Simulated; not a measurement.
The reference is Mg2Sn (space group Fm-3m, No. 225).

```yaml
crystal:
  lattice:
    - [0.00000, 3.38068, 3.38068]
    - [3.38068, 0.00000, 3.38068]
    - [3.38068, 3.38068, 0.00000]
  atoms:
    - { symbol: Sn, position: [0.00000, 0.00000, 0.00000] }
    - { symbol: Mg, position: [0.25000, 0.25000, 0.25000] }
    - { symbol: Mg, position: [0.75000, 0.75000, 0.75000] }
```

Calculations: r2SCAN/PAW, scalar-relativistic without spin-orbit coupling.

One change was made to it. Results:

```tsv
quantity	base	after
lattice parameter a	6.761 Å	6.442 Å
band gap	0.20 eV	0.26 eV
```

Question: Which change produced these results?
(A) pressure 2.1 GPa
(B) pressure −1 GPa
(C) pressure 22.5 GPa
(D) pressure 30 GPa
(E) pressure 9 GPa

Answer: E, pressure 9 GPa. For comparison, the lattice parameter a in the other runs: pressure 22.5 GPa gives 6.163 Å; pressure 30 GPa gives 6.052 Å; pressure 2.1 GPa gives 6.668 Å; pressure −1 GPa gives 6.814 Å.

Load acts through the strain it causes; cell and atoms are relaxed under it. Stability against distortions was not tested. No other phases were tried under pressure.
